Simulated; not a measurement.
A structure of (PbS)2/(PbSe)6 rock salt (001) superlattice on PbSe off equilibrium:

```
CELL_PARAMETERS angstrom
      4.39734     0.00000     0.00000
      0.00000     4.39734     0.00000
      0.00000     0.00000    24.50102
ATOMIC_POSITIONS crystal
  Pb 0.00000 0.00000 0.00000
  S  0.50000 0.50000 0.00000
  Pb 0.50000 0.50000 0.11953
  S  0.00000 0.00000 0.11953
  Pb 0.00000 0.00000 0.24271
  Se 0.50000 0.50000 0.24271
  Pb 0.50000 0.50000 0.36953
  Se 0.00000 0.00000 0.36953
  Pb 0.00000 0.00000 0.49635
  Se 0.50000 0.50000 0.49635
  Pb 0.50000 0.50000 0.62318
  Se 0.00000 0.00000 0.62318
  Pb 0.00000 0.00000 0.75000
  Se 0.50000 0.50000 0.75000
  Pb 0.50000 0.50000 0.87682
  Se 0.00000 0.00000 0.87682
```

Method: PBE (plane waves to 420 eV, PAW). Spin–orbit coupling is left out. Its k-point mesh 7×7×2, Fermi–Dirac width 0.01 eV.

Question: What forces act on the atoms (eV/Å, in the order given), and what is the pressure?

Answer: 
```json
[
 {"atom": "Pb1", "Fx": "0.000", "Fy": "0.000", "Fz": "0.148"},
 {"atom": "S2", "Fx": "0.000", "Fy": "0.000", "Fz": "-0.152"},
 {"atom": "Pb3", "Fx": "0.000", "Fy": "0.000", "Fz": "-0.148"},
 {"atom": "S4", "Fx": "0.000", "Fy": "0.000", "Fz": "0.152"},
 {"atom": "Pb5", "Fx": "0.000", "Fy": "0.000", "Fz": "-0.085"},
 {"atom": "Se6", "Fx": "0.000", "Fy": "0.000", "Fz": "0.194"},
 {"atom": "Pb7", "Fx": "0.000", "Fy": "0.000", "Fz": "0.029"},
 {"atom": "Se8", "Fx": "0.000", "Fy": "0.000", "Fz": "0.007"},
 {"atom": "Pb9", "Fx": "0.000", "Fy": "0.000", "Fz": "0.003"},
 {"atom": "Se10", "Fx": "0.000", "Fy": "0.000", "Fz": "-0.004"},
 {"atom": "Pb11", "Fx": "0.000", "Fy": "0.000", "Fz": "-0.003"},
 {"atom": "Se12", "Fx": "0.000", "Fy": "0.000", "Fz": "0.004"},
 {"atom": "Pb13", "Fx": "0.000", "Fy": "0.000", "Fz": "-0.029"},
 {"atom": "Se14", "Fx": "0.000", "Fy": "0.000", "Fz": "-0.007"},
 {"atom": "Pb15", "Fx": "0.000", "Fy": "0.000", "Fz": "0.085"},
 {"atom": "Se16", "Fx": "0.000", "Fy": "0.000", "Fz": "-0.194"}
]
```

Pressure: -0.39 GPa.
